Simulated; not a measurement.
Start of a relaxation of (ZnO)6/(TaC)6 rock salt (001) superlattice on TaC (ZnO held in this type, which need not be the stable form):

```
CELL_PARAMETERS angstrom
      3.16959     0.00000     0.00000
      0.00000     3.16959     0.00000
      0.00000     0.00000    26.01058
ATOMIC_POSITIONS crystal
  Zn 0.00000 0.00000 0.00000
  O  0.50000 0.50000 0.00000
  Zn 0.50000 0.50000 0.08089
  O  0.00000 0.00000 0.08089
  Zn 0.00000 0.00000 0.16178
  O  0.50000 0.50000 0.16178
  Zn 0.50000 0.50000 0.24268
  O  0.00000 0.00000 0.24268
  Zn 0.00000 0.00000 0.32357
  O  0.50000 0.50000 0.32357
  Zn 0.50000 0.50000 0.40446
  O  0.00000 0.00000 0.40446
  Ta 0.00000 0.00000 0.48779
  C  0.50000 0.50000 0.48779
  Ta 0.50000 0.50000 0.57357
  C  0.00000 0.00000 0.57357
  Ta 0.00000 0.00000 0.65934
  C  0.50000 0.50000 0.65934
  Ta 0.50000 0.50000 0.74512
  C  0.00000 0.00000 0.74512
  Ta 0.00000 0.00000 0.83089
  C  0.50000 0.50000 0.83089
  Ta 0.50000 0.50000 0.91667
  C  0.00000 0.00000 0.91667
```

These are PBE (plane waves to 420 eV, PAW) values and carry that method's errors. No spin–orbit coupling; the runs are not spin-polarised. Its k-point mesh 12×12×2, Fermi–Dirac width 0.05 eV.

Held fixed: cell quantities a, b, angles; free forces relaxed under 0.02 eV/Å.

Q: What does it relax into, and how much energy is released?

A: The energy falls by 0.210 eV, and the end has space group P4/nmm, which the start had and the run cannot lower.

```
CELL_PARAMETERS angstrom
      3.16959     0.00000     0.00000
      0.00000     3.16959     0.00000
      0.00000     0.00000    25.98182
ATOMIC_POSITIONS crystal
  Zn 0.00000 0.00000 0.00147
  O  0.50000 0.50000 0.00131
  Zn 0.50000 0.50000 0.08201
  O  0.00000 0.00000 0.08104
  Zn 0.00000 0.00000 0.16207
  O  0.50000 0.50000 0.16192
  Zn 0.50000 0.50000 0.24239
  O  0.00000 0.00000 0.24254
  Zn 0.00000 0.00000 0.32245
  O  0.50000 0.50000 0.32342
  Zn 0.50000 0.50000 0.40299
  O  0.00000 0.00000 0.40315
  Ta 0.00000 0.00000 0.49026
  C  0.50000 0.50000 0.48583
  Ta 0.50000 0.50000 0.57377
  C  0.00000 0.00000 0.57293
  Ta 0.00000 0.00000 0.65781
  C  0.50000 0.50000 0.65990
  Ta 0.50000 0.50000 0.74666
  C  0.00000 0.00000 0.74456
  Ta 0.00000 0.00000 0.83069
  C  0.50000 0.50000 0.83153
  Ta 0.50000 0.50000 0.91420
  C  0.00000 0.00000 0.91864
```
